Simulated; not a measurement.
Consider GeSe in the GeS type structure (space group Pnma, No. 62; layered, stacked along the Cartesian x axis).

```
CELL_PARAMETERS angstrom
     10.96478     0.00000     0.00000
      0.00000     3.79644     0.00000
      0.00000     0.00000     4.54782
ATOMIC_POSITIONS crystal
  Ge 0.12449 0.25000 0.11587
  Ge 0.37551 0.75000 0.61587
  Ge 0.87551 0.75000 0.88413
  Ge 0.62449 0.25000 0.38413
  Se 0.85170 0.25000 0.51111
  Se 0.64830 0.75000 0.01111
  Se 0.14830 0.75000 0.48889
  Se 0.35170 0.25000 0.98889
```

The values are results of r2SCAN+rVV10, PAW, 500 eV (without spin-orbit coupling), earlier PAW set, not measurements.

For the base:

- Valence-band top at Γ = 0.00, -0.94, -0.98 eV
- Band gap = 1.03 eV
- In-plane lattice parameter a = 3.796 Å
- Smallest direct gap = 1.03 eV

One thing is altered: a free-standing slab of 3 layers (12 atoms, 4 a layer) is cut normal to the stacking axis, with 15 Å of vacuum and the in-plane cell relaxed.

Question: Estimate the effect on the valence-band top at Γ, band gap, in-plane lattice parameter a and smallest direct gap.

Answer: The valence-band top at Γ (three highest levels, from the VBM) becomes 0.00, -0.32, -0.72 eV (base: 0.00, -0.94, -0.98 eV); the band gap goes up by 0.276 eV, from 1.03 eV to 1.30 eV; the in-plane lattice parameter a decreases by 0.0095 Å to 3.787 Å; the smallest direct gap increases by 0.286 eV, from 1.03 eV to 1.31 eV.

No phonon test of stability was made.
